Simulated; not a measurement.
## Relaxation of cell and atoms of Fe (Fm-3m, 1 atom in the cell) at several settings

```yaml
crystal:
  lattice:
    - [0.00000, 1.81133, 1.81133]
    - [1.81133, 0.00000, 1.81133]
    - [1.81133, 1.81133, 0.00000]
  atoms:
    - { symbol: Fe, position: [0.00000, 0.00000, 0.00000], spin: 4.0 }
```
(The spins are starting values, not results.)

Base: LDA (PW92), default PAW files made with PBE. Its settings: basis.ecutwfc = 30.9 Ry; kpoints.mp_grid.grid = 11 11 11; hamiltonian.xc = lda; hamiltonian.pseudopotentials = {kind: paw} (the program's default PAW files); magnetization.spin_polarized = true; scf.occupations.method = cold; scf.occupations.width = 0.0037 Ry. Starting volume 11.89 Å³ per atom.

Each line gives the change from the base single point and the result:

- relax: default → cell and atoms: pressure 0.00 GPa; final cell a = 2.385 Å, b = 2.385 Å, c = 2.385 Å, α = 60.00°, β = 60.00°, γ = 60.00°; final volume per atom 9.59 Å³; relaxation steps 9; free energy against the base single point -347.4 meV/atom.
- relax: default → cell and atoms; relax.cell.p_target: default → 2 GPa: pressure 2.00 GPa; final cell a = b = c = 2.3806 Å, α = β = γ = 60.00°; final volume per atom 9.54 Å³; relaxation steps 9; free energy against the base single point -347.1 meV/atom.

The starting cell comes from a database of published, mostly measured structures (it also holds non-ambient and calculated ones), without a prior relaxation at this level. The base single point is ferromagnetic, with 2.58 μB per atom, but both relaxations end non-magnetic, so their changes in volume and energy include the loss of the moment. With one atom in the cell, antiferromagnetic orders could not be tried. The program's pressure includes its estimate of the finite-basis (Pulay) stress.

Left out of this page: 1 run of the series unsound by tests on forces, stress, charge or solver warnings.

Keys are those of the program.
